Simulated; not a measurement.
**SrVO3: response to strain**

Take SrVO3 in the cubic perovskite structure (space group Pm-3m, No. 221; a = 3.842 Å; ferromagnetic) as the base. Axes: x, y, z lie along the cube axes.

Strains are applied to the cell and any free atomic positions relax; under biaxial strain the out-of-plane vector relaxes too.

Calculations: r2SCAN, scalar-relativistic without spin-orbit coupling, earlier PAW set.

Notes on the quantities. energy relative to the base: free energy F; pressure: mean of the normal stresses, compression positive.

```tsv
change	volume per atom	energy relative to the base	space group	pressure	largest site moment
base	11.34 Å³	0 meV/atom	Pm-3m (No. 221)	0.0 GPa	0.82 μB
biaxial strain −2.53 %, plane normal [001], relaxed out of plane	11.02 Å³	+17 meV/atom	P4/mmm (No. 123)	6.8 GPa	0.79 μB
uniaxial strain ε_yy = −4.40 %	10.84 Å³	+27 meV/atom	P4/mmm (No. 123)	10.4 GPa	0.76 μB
uniaxial strain ε_zz = −5.39 %	10.73 Å³	+42 meV/atom	P4/mmm (No. 123)	13.3 GPa	0.74 μB
uniaxial strain ε_zz = +5.14 %	11.92 Å³	+25 meV/atom	P4/mmm (No. 123)	-8.2 GPa	0.84 μB
tensor shear ε_yz = −0.62 %	11.34 Å³	…	Cmmm (No. 65)	0.0 GPa	0.82 μB
tensor shear ε_xy = −1.73 %	11.34 Å³	+5.4 meV/atom	Cmmm (No. 65)	0.1 GPa	0.82 μB
tensor shear ε_yz = +3.74 %	11.32 Å³	+25 meV/atom	Cmmm (No. 65)	0.6 GPa	0.82 μB
```

What belongs in the blanks?


- tensor shear ε_yz = −0.62 %, energy relative to the base: +0.7 meV/atom

Real SrVO3 is a paramagnetic metal without magnetic order; the ferromagnetic order and its site moments belong to this r2SCAN calculation, and other magnetic states were not ruled out. Without a gap, meshes like the base's 12×12×12 leave anisotropic stresses uncertain by several tenths of a GPa, and small strain energies with them. No phonon test of stability was made. No Hubbard U is applied.
